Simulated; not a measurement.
Defect: interstitial N in epsilon TaN, neutral cell. The step: N moves alone to another site; the atom moves 2.26 Å along (0.25, 0.50, 0.00) of the unit cell; the moving atom starts with neighbours 4 N at 2.41, 2 N at 2.45; 4 Ta at 2.01 Å and ends with 4 N at 2.41, 2 N at 2.45; 4 Ta at 2.01 Å. DFT values are from the program (plane-wave PAW, 420 eV unless said) in a cell of 72 host sites, spin-restricted, static, with no finite-size correction. Sites that were not tried may lie lower. For the PBE band: the saddle point's order was not checked, and it lies on a symmetry element of the cell, where a band can be held.

```tsv
Level	Forward barrier (eV)	Cost of the band or of the saddle's single point
CHGNet universal potential (has no charge state), its own band	0.59	-
PBE, a 2×2×3 k-point mesh shifted by half a step along c, band relaxed	3.23	very roughly 3 core-hours
PBE, a 4×4×4 k-point mesh shifted by half a step along c, same geometries	3.23	roughly 30 core-minutes
r2SCAN at 500 eV, a 2×2×3 k-point mesh shifted by half a step along c, same geometries	[?]	about 11 core-minutes (a rough figure)
```

Q: Some entries are withheld; supply them.

A: 
- r2SCAN at 500 eV, a 2×2×3 k-point mesh shifted by half a step along c, same geometries, Forward barrier (eV): 3.37

The program is an electronic-structure code.
